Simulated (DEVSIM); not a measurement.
Device: Si/Ge p-n heterojunction, at 400 K.

Layer 1 from the left is Si, thickness (μm) 0.390, Na (cm⁻³) 2.4e16, τn (s) 1.1e-6, τp (s) 1.1e-6. Layer 2 from the left is Ge, thickness (μm) 0.390, Nd (cm⁻³) 1.5e18, τn (s) 1.1e-6, τp (s) 1.1e-6.

Left contact: ohmic. Right contact: ohmic. Voltage is applied to the left contact. Recombination: SRH at mid-gap. Mobility is μmin + (μ − μmin)/(1 + (N/Nref)^α).

The device is made up for the run: typed textbook-type constants, with dimensions and the other settings drawn at random. Values at 300 K; Nc and Nv go as T^1.5, mobilities as T to minus their exponent, the gap by Varshni's rule with the affinity fixed.

Si: gap (eV) 1.124, affinity (eV) 4.05, permittivity 11.7, Nc (cm⁻³) 2.86e19, Nv (cm⁻³) 3.1e19, μn (cm²/Vs) 1417, μp (cm²/Vs) 470, μn,min 52, μp,min 45, Nref,n 9.7e16, Nref,p 2.2e17, αn 0.68, αp 0.72, T exponent of μn 2.3, T exponent of μp 2.2, Varshni α (eV/K) 0.000473, Varshni β (K) 636. Ge: gap (eV) 0.664, affinity (eV) 4, permittivity 16, Nc (cm⁻³) 1.04e19, Nv (cm⁻³) 6e18, μn (cm²/Vs) 3900, μp (cm²/Vs) 1900, μn,min 150, μp,min 100, Nref,n 2.6e17, Nref,p 4e17, αn 0.56, αp 0.6, T exponent of μn 1.66, T exponent of μp 2.33, Varshni α (eV/K) 0.000477, Varshni β (K) 235.

Simulated with DEVSIM: 1D drift-diffusion, Boltzmann statistics, complete ionisation; no tunnelling, impact ionisation, image-force lowering or self-heating. Band offsets follow the typed affinities; no thermionic-emission limit at abrupt steps, no polarisation charge.

**Question.** What does the simulation give for the largest field in the device at zero bias, the dark forward voltage at 100 A/cm²?

**Answer.** largest field in the device at zero bias 160000 V/cm; dark forward voltage at 100 A/cm² 0.457 V.
